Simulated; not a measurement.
# MgO: carrier doping

Consider MgO in the rock salt structure (space group Fm-3m, No. 225; a = 4.254 Å).

Carriers are added at fixed cell with a uniform background; the Fermi–Dirac width is that of 300 K.

The values are results of PBE, no SOC, not measurements. All runs are without spin polarisation; holes in the O 2p bands can order ferromagnetically at high density, which these runs cannot show.

Notes on the quantities. Fermi level from band edge: Fermi level relative to the doped band's edge (positive inside the band; to 0.05 eV).

```tsv
variant	Fermi level from band edge	gap between the host's bands
undoped	–	4.46 eV
electrons 1.0×10^21 cm⁻³	+0.90 eV	4.44 eV
electrons 7.0×10^21 cm⁻³	+2.40 eV	4.30 eV
electrons 1.0×10^22 cm⁻³	+2.75 eV	4.24 eV
electrons 2.0×10^22 cm⁻³	+3.45 eV	4.05 eV
holes 1.0×10^21 cm⁻³	+0.05 eV	4.50 eV
holes 7.0×10^21 cm⁻³	+0.20 eV	4.71 eV
holes 1.0×10^22 cm⁻³	+0.30 eV	4.82 eV
holes 2.0×10^22 cm⁻³	+0.40 eV	5.19 eV
```

Charged cell with a jellium background: band edges are those of the host's band count, energies are not comparable with the neutral cell, and many-body gap narrowing is missing. No phonon test of stability was made.
